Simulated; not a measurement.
wurtzite GaN, (10-10) cell, strained to ZnO (held in plane at the lattice of ZnO): strain +1.91 and +0.96 % in plane, -0.88 % along the normal after relaxing.

```
CELL_PARAMETERS angstrom
      3.27949     0.00000     0.00000
      0.00000     5.29381     0.00000
      0.00000     0.00000     5.52506
ATOMIC_POSITIONS crystal
  Ga 0.00000 0.99994 0.00060
  N  0.00000 0.37606 0.00268
  Ga 0.50000 0.49994 0.16606
  N  0.50000 0.87606 0.16399
  Ga 0.50000 0.99994 0.50060
  N  0.50000 0.37606 0.50268
  Ga 0.00000 0.49994 0.66606
  N  0.00000 0.87606 0.66399
```

Methods: PBE (plane waves to 420 eV, PAW); r2SCAN (plane waves to 500 eV, PAW); PBE with spin-orbit coupling (plane waves to 420 eV, PAW); HSE06 (plane waves to 420 eV, PAW); HSE06 with spin-orbit coupling (plane waves to 420 eV, PAW). Geometries and values that name no level are of the first. Values not marked SOC have no spin–orbit coupling; PBE gaps are too small against experiment. Its k-point mesh 9×6×6, Fermi–Dirac width 0.01 eV. HSE06 ran on meshes of its own (6×4×4, 5×3×3); its edges and gaps are taken over the mesh and over extra points off it, mostly where PBE has its edges.

All levels ran on one geometry.

```csv
level,mesh,gap (eV),valence edge over the mean potential (eV),conduction edge (eV)
PBE,9×6×6,1.49,4.02,5.51
r2SCAN,9×6×6,1.88,3.75,5.63
HSE06,6×4×4,2.70,3.21,5.91
PBE+SOC,9×6×6,1.49,4.02,5.51
HSE06+SOC,5×3×3,2.70,3.21,5.91
```
